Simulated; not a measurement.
Consider the following.

```
CELL_PARAMETERS angstrom
      4.24881     0.00000     0.00000
      0.00000     4.24881     0.00000
      0.00000     0.00000    21.00873
ATOMIC_POSITIONS crystal
  S  0.25000 0.75000 0.36115
  Pb 0.75000 0.25000 0.36272
  S  0.75000 0.25000 0.50000
  Pb 0.25000 0.75000 0.50000
  S  0.25000 0.75000 0.63885
  Pb 0.75000 0.25000 0.63728
```

No spin polarisation.

The values are results of plane-wave PAW DFT at the PBE level (unnamed code 420 eV), no spin-orbit coupling, not measurements. Settings: 8×8×1 k-points, 0.05 eV Fermi–Dirac smearing. The cell is a slab with vacuum along z.

Q: Estimate the gap character.

A: Direct at X.

Q: Estimate the band gap.

A: 1.01 eV.

Q: What layer's space group (with vacuum) does the calculation give?

A: P4/mmm (No. 123).

With Pb present, leaving out spin-orbit coupling can change the band edges. Whether these cells are dynamically stable was not tested. The cell was made from PbS in the rock salt structure (space group Fm-3m, No. 225) by this change: a free-standing slab of 3 layers (6 atoms, 2 a layer) is cut normal to the z axis, with 15 Å of vacuum and the in-plane cell held at bulk.
